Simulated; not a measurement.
```xyz
2
Lattice="0.0000 2.7947 2.8705 2.7947 0.0000 2.8705 2.7947 2.7947 0.0000" Properties=species:S:1:pos:R:3 pbc="T T T"
Ge     2.7947     2.7947     2.8705
Ge     4.1920     4.1920     4.3058
```

All values below come from PBEsol, rigid bands (plane waves, PAW, scalar-relativistic). Condition of this run: biaxial stress xx = yy = 2 GPa (compression positive) (the target of the relaxation). How the cell was made: cell and atoms relaxed with PBEsol, then loaded as said.

### Question
Is this a good metal at this level?

### Answer
No gap shows at this level, but r2SCAN opens one on the same cell, so the missing gap may be the functional's error (that test had no spin-orbit coupling). N(E_F) = 0.0078 states/eV a cell at 300 K and the Drude plasma energy along the best axis is 0.23 eV, against 9 to 13 eV for Cu, Ag and Al at such levels.

Spin-orbit coupling is left out; it can open or close a small gap.
